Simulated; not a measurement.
## TiO2 in the rutile structure (space group P4_2/mnm, No. 136)

```cif
data_O4Ti2
_chemical_formula_sum 'Ti2 O4'
_space_group_name_H-M_alt 'P 1'
_space_group_IT_number 1
_cell_length_a 4.64353
_cell_length_b 4.64353
_cell_length_c 2.96370
_cell_angle_alpha 90.000
_cell_angle_beta 90.000
_cell_angle_gamma 90.000
loop_
_space_group_symop_operation_xyz
  'x, y, z'
loop_
_atom_site_label
_atom_site_type_symbol
_atom_site_fract_x
_atom_site_fract_y
_atom_site_fract_z
_atom_site_occupancy
Ti1 Ti 0.00000 0.00000 0.00000 1
Ti2 Ti 0.50000 0.50000 0.50000 1
O1 O 0.30512 0.30512 0.00000 1
O2 O 0.80512 0.19488 0.50000 1
O3 O 0.19488 0.80512 0.50000 1
O4 O 0.69488 0.69488 0.00000 1
```

Calculations: Kohn–Sham DFT with the PBE functional, run with PAW and 420 eV plane waves, scalar-relativistic without spin-orbit coupling, earlier PAW set. k-mesh 7×7×11 (Γ-centred); smearing 0.05 eV (Fermi–Dirac).

The volume per atom is 10.65 Å³. The density is 4.15 g/cm³, the band gap is 1.86 eV, direct at Γ and the electron mass is 0.58 mₑ along c, 1.2 mₑ across. The total energy is -1212.887 eV/atom (σ→0; compares only within this code and set-up).

Masses are band curvatures over ±0.01 Å⁻¹ around the edge. No phonon test of stability was made. The final runs are not spin-polarised.
